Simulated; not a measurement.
A structure of (Ga,Sc)2O3 alloy cell Ga7ScO12 (corundum start) off equilibrium:

```xyz
20
Lattice="2.5498 -4.4151 0.0003 2.5490 1.4709 4.5639 -5.1002 -2.9440 4.5658" Properties=species:S:1:pos:R:3 pbc="T T T"
Ga     0.0228     0.0122     1.9688
Ga    -0.0234    -2.9543     6.5751
Ga    -2.5454    -1.4897     7.1437
Ga    -0.0096    -2.9286     2.5755
Sc    -0.0030    -0.0055     4.9206
Ga    -2.5496    -4.4078     4.8936
Ga    -2.5792    -1.4714     4.2444
Ga     2.5751    -1.4748     4.2375
O      0.9711    -4.4291     3.3840
O     -1.5452    -2.9455     8.0039
O     -1.0605    -1.5310     5.7611
O      1.5667    -2.9737     1.0996
O     -1.7877    -5.7545     3.4044
O      0.8134    -1.3637     3.4129
O     -0.6799    -1.5903     1.1771
O     -0.7667    -4.5505     5.6831
O     -1.7844    -3.0563     3.4434
O      3.3323    -3.0663     3.3799
O      1.7204    -2.7217     5.7277
O     -3.3297    -2.8199     5.6991
```

All values below come from PBE (plane waves to 420 eV, PAW). Spin–orbit coupling is left out. Its k-point mesh 5×4×3, Fermi–Dirac width 0.01 eV.

**Question.** What forces act on the atoms (eV/Å, in the order given), and what is the pressure?

**Answer.** 
```json
[
 {"atom": "Ga1", "Fx": "0.012", "Fy": "0.061", "Fz": "0.025"},
 {"atom": "Ga2", "Fx": "-0.018", "Fy": "-0.073", "Fz": "0.012"},
 {"atom": "Ga3", "Fx": "-0.055", "Fy": "0.043", "Fz": "-0.005"},
 {"atom": "Ga4", "Fx": "0.080", "Fy": "-0.052", "Fz": "0.064"},
 {"atom": "Sc5", "Fx": "0.026", "Fy": "-0.024", "Fz": "-0.126"},
 {"atom": "Ga6", "Fx": "-0.006", "Fy": "-0.038", "Fz": "-0.047"},
 {"atom": "Ga7", "Fx": "-0.035", "Fy": "-0.013", "Fz": "0.027"},
 {"atom": "Ga8", "Fx": "0.045", "Fy": "0.056", "Fz": "0.003"},
 {"atom": "O9", "Fx": "0.040", "Fy": "0.054", "Fz": "0.045"},
 {"atom": "O10", "Fx": "-0.013", "Fy": "-0.012", "Fz": "-0.025"},
 {"atom": "O11", "Fx": "0.079", "Fy": "0.129", "Fz": "-0.086"},
 {"atom": "O12", "Fx": "-0.012", "Fy": "0.019", "Fz": "0.072"},
 {"atom": "O13", "Fx": "-0.004", "Fy": "0.013", "Fz": "0.006"},
 {"atom": "O14", "Fx": "-0.053", "Fy": "0.031", "Fz": "0.043"},
 {"atom": "O15", "Fx": "-0.202", "Fy": "-0.009", "Fz": "-0.070"},
 {"atom": "O16", "Fx": "-0.017", "Fy": "-0.011", "Fz": "0.048"},
 {"atom": "O17", "Fx": "0.006", "Fy": "-0.063", "Fz": "-0.034"},
 {"atom": "O18", "Fx": "0.022", "Fy": "-0.004", "Fz": "0.052"},
 {"atom": "O19", "Fx": "0.096", "Fy": "-0.178", "Fz": "-0.026"},
 {"atom": "O20", "Fx": "0.009", "Fy": "0.070", "Fz": "0.022"}
]
```

Pressure: 0.32 GPa.
